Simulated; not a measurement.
Start of a relaxation of (Zr,Sc)(O,F)O alloy cell ScZrFO3 (baddeleyite start), prepared with a machine-learned potential:

```
CELL_PARAMETERS angstrom
      4.32284    -0.00042     5.27912
     -5.22079     5.23927     0.00224
     -5.21292    -5.23143    -0.00339
ATOMIC_POSITIONS crystal
  Zr 0.71575 0.93162 0.47837
  Sc 0.70229 0.45347 0.97487
  Sc 0.29771 0.54653 0.02513
  Zr 0.28425 0.06838 0.52163
  Zr 0.78611 0.01304 0.04853
  Sc 0.79383 0.53201 0.57099
  Sc 0.20617 0.46799 0.42901
  Zr 0.21389 0.98696 0.95147
  O  0.98456 0.14211 0.40314
  O  0.98851 0.63903 0.88841
  O  0.01149 0.36097 0.11159
  O  0.01544 0.85789 0.59686
  O  0.51678 0.60945 0.36657
  O  0.50942 0.09091 0.84845
  O  0.49058 0.90909 0.15155
  O  0.48322 0.39055 0.63343
  F  0.33974 0.80354 0.47466
  O  0.34836 0.30070 0.97220
  O  0.65164 0.69930 0.02780
  F  0.66026 0.19646 0.52534
  F  0.15014 0.51866 0.68419
  O  0.16249 0.02896 0.20560
  O  0.83751 0.97104 0.79440
  F  0.84986 0.48134 0.31581
```

Computed with PBE (plane waves to 420 eV, PAW). Spin–orbit coupling is left out. Its k-point mesh 4×4×4, Fermi–Dirac width 0.01 eV.

Held fixed: nothing of the cell; free forces relaxed under 0.03 eV/Å.

What does it relax into, and how much energy is released?

The energy falls by 0.044 eV, and the end has space group P-1.

```
CELL_PARAMETERS angstrom
      4.33005    -0.00033     5.27661
     -5.22757     5.22178     0.00074
     -5.20057    -5.19491    -0.02071
ATOMIC_POSITIONS crystal
  Zr 0.71835 0.93445 0.48052
  Sc 0.69942 0.45167 0.97287
  Sc 0.30058 0.54833 0.02713
  Zr 0.28165 0.06555 0.51948
  Zr 0.78486 0.01157 0.04738
  Sc 0.79484 0.53313 0.57104
  Sc 0.20516 0.46687 0.42896
  Zr 0.21514 0.98843 0.95262
  O  0.98274 0.13866 0.40002
  O  0.98396 0.63849 0.88621
  O  0.01604 0.36151 0.11379
  O  0.01726 0.86134 0.59998
  O  0.52075 0.61420 0.37089
  O  0.51102 0.09314 0.84973
  O  0.48898 0.90686 0.15027
  O  0.47925 0.38580 0.62911
  F  0.34146 0.80498 0.47757
  O  0.35113 0.30109 0.97744
  O  0.64887 0.69891 0.02256
  F  0.65854 0.19502 0.52243
  F  0.14609 0.51303 0.68500
  O  0.15915 0.02501 0.20427
  O  0.84085 0.97499 0.79573
  F  0.85391 0.48697 0.31500
```
